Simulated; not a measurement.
Take MoSi$_{2}$ (space group I4/mmm, No. 139; a = 3.217 Å, c = 7.875 Å; relaxed with 0.1 eV smearing) as the base. Axes: x, y, z lie along a, b, c of the conventional cell.

All numbers come from PBE (plane waves to 420 eV, PAW, without spin-orbit coupling).

Before the change:

The shortest interatomic distance is 259.7 pm and the band gap comes out as zero.

Perturbation: uniaxial strain ε_xx = +0.47 %, all other strain components held at zero, atoms relaxed at fixed cell.

Q: How does this affect the stress, energy relative to the base, shortest interatomic distance and band gap?

A: The stress (xx, yy, zz, yz, xz, xy; compression positive) is (-1.8, -0.5, -0.4, 0.0, 0.0, 0.0) GPa; the energy grows by 0.4 meV/atom; the shortest interatomic distance stays 259.7 pm; the band gap is still zero.

Stability against distortions was not tested. All final runs are without spin polarisation.

The program is a quantum-chemistry and plane-wave code.
